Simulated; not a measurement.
Substrate model: Si(100) 2x1 dimer surface, one row of 4 dimers, 5 layers, bottom layer H-capped and fixed, every top atom capped by H; cell 7.7 x 15.3 Å; two neighbouring H replaced by OH; about 5 Å thick over the host's atoms, 24 atoms held; the lower dihydride is canted and the layers over it are shifted sideways by a few tenths of an Å, alike in all states. Method: PBE-D3(BJ) (plane waves to 420 eV, PAW). k mesh 2 x 1 x 1. The slab states were run without spin polarisation. No spin-orbit coupling. Results hold for this slab, coverage and mesh. Electronic energies at 0 K: ends relaxed, saddle points by climbing-image NEB or a search from the band's top, no zero-point energy. The saddle order is not shown. The ends were relaxed from one prepared geometry each.

Step: the surface fragment of HfCl4 exchanges a second ligand with a neighbouring O-H group. It starts from the surface left by an earlier step (HfCl4 exchanges a ligand with a surface O-H group and HCl forms), after HCl has left. Bonds to break: O(64)-H(65), Hf(a0)-Cl(a4). Bonds to form or keep: O(64)-Hf(a0), H(65)-Cl(a4).

Relaxed start, atoms near the reaction:

```
atom     x (Å)   y (Å)   z (Å)
------  ------  ------  ------
Si(5)    1.029   6.363   6.455
Si(32)   1.633   8.332   7.598
Si(33)   1.693  12.140   7.583
Si(34)  -3.586   8.342   7.635
Si(36)   1.057  10.235   6.346
H(60)    1.168  12.107   8.986
H(61)   -3.051  12.108   8.996
O(62)   -2.886   8.455   9.148
O(64)    0.850   8.554   9.172
H(65)    1.005   9.478   9.479
Hf(a0)  -1.233   8.260  10.110
Cl(a2)  -0.799   6.077   9.257
Cl(a3)  -1.737   7.674  12.303
Cl(a4)  -0.740  10.601  10.480
```

Task: What does the calculation give for this step?

Result: Barrier 0.76 eV forward and 0.45 eV back, reaction energy +0.31 eV.

Task: How long are the bonds that change, at the top of the path?

Result: 
| pair | start (Å) | top (Å) | end (Å) |
|---|---|---|---|
| O(64)-H(65) | 0.99 | 1.83 | 3.10 |
| O(64)-Hf(a0) | 2.30 | 2.01 | 1.92 |
| H(65)-Cl(a4) | 2.30 | 1.32 | 1.30 |
| Hf(a0)-Cl(a4) | 2.42 | 3.22 | 4.38 |
